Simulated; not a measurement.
## Polytypes of La

Each stacking of close-packed layers was relaxed in full (another structure type may lie lower); h and c name layers with hexagonal and cubic neighbours, and n counts the layers along c. The k-point meshes leave errors of the order of half a meV per atom in these differences.

Computed with PBE (plane waves to 420 eV, PAW). Spin–orbit coupling is left out.

| polytype (h, c layers) | hexagonality (%) | space group | a (Å) | c/(n a) | E − E(3C), PBE (meV/atom) |
|---|---|---|---|---|---|
| 6H (hcchcc) | 33 | P6_3/mmc | 3.752 | 0.8126 | -1 |
| 24R (hcccchhh) | 50 | R-3m | 3.759 | 0.8131 | +10 |
| 7H (hccchhh) | 57 | P-3m1 | 3.760 | 0.8131 | +11 |
| 8H (hchhhhhc) | 75 | P-6m2 | 3.771 | 0.8084 | +11 |
| 24R (hchhchhh) | 75 | R-3m | 3.775 | 0.8057 | +10 |
| 15R (hchhh) | 80 | R-3m | 3.775 | 0.8075 | +14 |
| 2H (hh) | 100 | P6_3/mmc | 3.782 | … | … |

**Question.** Fill in the missing entries.

**Answer.** 
- 2H (hh), E − E(3C), PBE (meV/atom): +25
- 2H (hh), c/(n a): 0.8063
